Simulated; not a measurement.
Consider PbSe in the rock salt structure (space group Fm-3m, No. 225).

```
CELL_PARAMETERS angstrom
      0.00000     3.02042     3.02042
      3.02042     0.00000     3.02042
      3.02042     3.02042     0.00000
ATOMIC_POSITIONS crystal
  Pb 0.00000 0.00000 0.00000
  Se 0.50000 0.50000 0.50000
```

Cartesian axes are those of the cell as printed.

Method: plane-wave PAW DFT at the LDA level (unnamed code 420 eV), no spin-orbit coupling.

Strains are applied to the cell, with its other strains held at zero, and any free atomic positions relax.

One change was made to it. Results:

The pressure (mean of the normal stresses, compression positive) goes from zero to 0.9 GPa; the valley order (the lowest conduction-band minima on the path, energy above the VBM, named in the base's zone) becomes L along [1-11] 0.01 eV; a point along [1-10], about 0.6 Å⁻¹ from Γ 0.92 eV (base: L along ⟨111⟩ 0.05 eV; a point along ⟨110⟩, about 0.6 Å⁻¹ from Γ 0.94 eV); the energy rises by 3.1 meV/atom.

**Question.** Which of these changes matches the shifts?
(A) uniaxial strain ε_zz = −2.00 %
(B) uniaxial strain ε_zz = +0.50 %
(C) uniaxial strain ε_zz = −1.50 %

**Answer.** C, uniaxial strain ε_zz = −1.50 %. For comparison, the valley order in the other runs: uniaxial strain ε_zz = −2.00 % gives L along [1-11] 0.04 eV; a point along [1-10], about 0.6 Å⁻¹ from Γ 0.93 eV; uniaxial strain ε_zz = +0.50 % gives L along [1-11] 0.06 eV; a point along [1-10], about 0.6 Å⁻¹ from Γ 0.95 eV.

With Pb present, leaving out spin-orbit coupling can change the band edges. The levels and masses belong to the bands next to the band gap. Whether these cells are dynamically stable was not tested. All final runs are without spin polarisation. The energies of the L valley are close to or below the width of the smearing (0.05 eV), so they don't show a reliable gap.
